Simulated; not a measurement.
LaBr2: pressure series

The parent structure is LaBr2 (space group P6_3/mmc, No. 194; a = 4.094 Å, c = 13.858 Å; ferromagnetic; layered, stacked along the Cartesian z axis).

Cell and atoms are relaxed at each pressure.

The values are results of r2SCAN+rVV10, without spin-orbit coupling, not measurements.

```tsv
pressure (GPa)	band gap (eV)
0	0.80
0.3	0.78
0.7	0.76
1.5	?
3	0.69
5	0.65
```

Problem. Fit E_g = E₀ + αP + βP² to the rows shown and predict the withheld row.

Solution. Least squares on the printed values gives E₀ = 0.80 eV, α = -46.8 meV/GPa, β = 3.6 meV/GPa² (largest residual 0.00 eV); this predicts 0.73 eV, and the run gives 0.73 eV, in agreement.

The magnetic state is the one reached from the starting moments; the real material's order can differ, and small cells can't hold many antiferromagnetic ones. Load acts through the strain it causes; cell and atoms are relaxed under it. Stability against distortions was not tested. No other phases were tried under pressure. A gap here joins edges of opposite spin (a spin-flip gap).
